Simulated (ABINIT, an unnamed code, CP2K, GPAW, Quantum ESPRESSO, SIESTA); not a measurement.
LiAsF6 (R-3, 8 atoms in the cell) computed with different codes at matched settings

Self-consistent single point.

```
CELL_PARAMETERS angstrom
      2.47442     1.42860     4.37938
     -2.47442     1.42860     4.37938
      0.00000    -2.85721     4.37938
ATOMIC_POSITIONS crystal
  Li 0.50000 0.50000 0.50000
  As 0.00000 0.00000 0.00000
  F  0.88810 0.64998 0.22923
  F  0.11190 0.35002 0.77077
  F  0.22923 0.88810 0.64998
  F  0.77077 0.11190 0.35002
  F  0.64998 0.22923 0.88810
  F  0.35002 0.77077 0.11190
```

Shared settings, as the unnamed code writes them: kpoints.mp_grid.grid = 4 4 4; scf.occupations.method = fixed. Potentials and cutoffs stand in the table.

```
code                                                                                                                                 model  pressure (GPa)  largest force (eV/Å)  gap on the mesh (eV)       cutoff
----------------  ------------------------------------------------------------------------------------------------------------------------  --------------  --------------------  --------------------  -----------
ABINIT                                                     LDA (PW92), norm-conserving pseudopotentials (PseudoDojo nc-sr-04 LDA standard)           -6.55                 0.696                 5.053        42 Ha
Quantum ESPRESSO                                                                       LDA (PZ), GBRV 1.5 ultrasoft (LDA) pseudopotentials           -3.19                 0.082                 5.038        40 Ry
unnamed                                                                                                LDA (PW92), PAW files made with PBE           -7.19                 0.694                 5.107      default
CP2K                                                  LDA (Pade form), GPW, DZVP-MOLOPT-SR-GTH basis, GTH-PADE potentials (GTH_POTENTIALS)           -4.20                 0.348                 4.912  grid 550 Ry
GPAW                                                                         LDA (Perdew-Wang 92), GPAW PAW datasets LDA (gpaw-data 1.0.1)               –                 0.393                 5.086       950 eV
SIESTA            LDA PW92, numerical atomic orbitals DZP, PseudoDojo LDA standard norm-conserving potentials (rewritten from UPF to PSML)           -1.65                 0.796                 4.608  grid 400 Ry
```

A dash marks a value that a program does not give, or that is left out as unsure.

Gaps are read on the mesh.

The spread over the programs that give each value: pressure within 5.54 GPa; largest force within 0.714 eV/Å; gap on the mesh within 0.499 eV.

CP2K and SIESTA use small atom-centred bases, whose incompleteness enters pressures, forces and empty levels differently from a plane-wave cutoff. The unnamed code's pressure is given at a fixed set of plane waves, as the other plane-wave codes print theirs; with its correction for the finite basis it is -6.46 GPa (the shift of 0.73 GPa shows how far the cutoff is from converged). The pressure of GPAW is left out: its cutoff lies under the one at which its stress was checked. The same LDA comes in different parametrisations, which differ slightly. The potentials also differ in what they freeze: those of Quantum ESPRESSO and CP2K keep the 3d shell of As in the core (5 valence electrons), while those of ABINIT and SIESTA treat it as valence, so the forces and pressures don't compare the codes alone. In the pressure, Quantum ESPRESSO (by 3.36), CP2K (by 2.35) and SIESTA (by 4.90) lie more than 1 GPa from the median of the plane-wave programs. In the gap, CP2K (by 0.158) and SIESTA (by 0.462) lie more than 0.12 eV from the median of the plane-wave programs.

The starting cell comes from a database of computed structures (which also holds hypothetical and non-ambient phases and stackings), without a prior relaxation at this level. Its lattice was rescaled by a random factor within 2.5 % of one.

Keys are those of the unnamed code.
